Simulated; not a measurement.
For antifluorite Li2Se, PBE (PAW) gives:

```
Property                                Value
-----------------------------  --------------
lattice constant a                    6.006 Å
bulk modulus                         33.7 GPa
cohesive energy                  3.22 eV/atom
band gap at the measured cell         2.98 eV
elastic constant C11                 66.6 GPa
elastic constant C44                 27.7 GPa
polycrystal shear modulus            26.4 GPa
enthalpy of formation          -1.271 eV/atom
```

### Question
What does HSE06 (PAW) give for the same quantities?

### Answer

- lattice constant a: 5.969 Å (drops by 0.6 %)
- bulk modulus: 35.7 GPa (goes up by 5.9 %)
- cohesive energy: 3.22 eV/atom (hardly moves)
- band gap at the measured cell: 3.82 eV (increases by 0.84 eV)
- elastic constant C11: 70.7 GPa (rises by 6.2 %)
- elastic constant C44: 29.6 GPa (goes up by 6.9 %)
- Voigt–Reuss–Hill shear modulus: 28.2 GPa (rises by 6.8 %)
- formation enthalpy: -1.389 eV/atom (moves by -0.118 eV/atom)

For comparison: lattice constant a 6.002 Å (measured, temperature not stated, no zero-point or thermal correction; as tabulated in Syrotyuk et al. (2015), arXiv:1510.06546); formation enthalpy -1.45 eV/atom (measured, 298 K, not corrected to a static lattice; as tabulated in Zhang et al. (2018), doi:10.1038/s41524-018-0065-z).

Changes are worked out from the printed values.

Unless a cell is named, each level is at its own relaxed cell (PBE 18.06, HSE06 17.72 Å³/atom).

Levels without +SOC have no spin–orbit coupling; where heavier elements are present it shifts gaps, mostly down, and can invert bands. Density-functional gaps are differences of (generalised) Kohn–Sham levels.

Caveats: hybrids on metals are sensitive to the k mesh and can open a false gap (HSE06). The program's density-functional and Hartree–Fock values are scalar-relativistic unless marked +SOC, with PAW data made under PBE.
